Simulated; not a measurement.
**Cr2GaC under a change: pressure −2 GPa**

Start from Cr$_{2}$GaC (space group P6_3/mmc, No. 194; a = 2.832 Å, c = 12.383 Å; non-magnetic; a cell from a computed database, its experimental status unchecked).

The change: hydrostatic tension (pressure −2 GPa).

Computed with an electronic-structure code, PBEsol, PAW, cutoff 420 eV, without spin-orbit coupling. Γ-centred 19×19×4 mesh, Fermi–Dirac width 0.05 eV.

```yaml
volume_per_atom: 10.86 Å³ (base 10.75 Å³)
density: 7.10 g/cm³ (base 7.17 g/cm³)
lattice_parameter_a: 2.842 Å (base 2.832 Å)
c/a ratio: 4.369 (base 4.373)
shortest_interatomic_distance: 1.948 Å (base 1.944 Å)
band_gap: zero (base zero)
```

Load acts through the strain it causes; cell and atoms are relaxed under it. No phonon test of stability was made. Seeded moments were not kept for the base. The final runs are not spin-polarised. Cr2GaC has a high density of states at the Fermi level and may be magnetic at this level.
